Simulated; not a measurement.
The structure below was relaxed with r2SCAN (plane waves to 500 eV, PAW, spin-orbit coupling left out).

```
CELL_PARAMETERS angstrom
      3.19794     0.00000     0.00000
      0.00000     3.19794     0.00000
      0.00000     0.00000     4.66304
ATOMIC_POSITIONS crystal
  Al 0.50000 0.50000 0.50000
  Tl 0.00000 0.00000 0.00000
```

Question: Find the space group and the Wyckoff positions.

Answer: Space group P4/mmm (No. 123); a = 3.1979 Å, b = 3.1979 Å, c = 4.6630 Å, α = 90.00°, β = 90.00°, γ = 90.00°

| atom | site | symmetry | x | y | z |
|---|---|---|---|---|---|
| Al | 1d | 4/mmm | 0.5000 | 0.5000 | 0.5000 |
| Tl | 1a | 4/mmm | 0.0000 | 0.0000 | 0.0000 |

Swap products start from the parent's structure and symmetry; they can be hypothetical, and stability was not tested.

The program is an electronic-structure code.
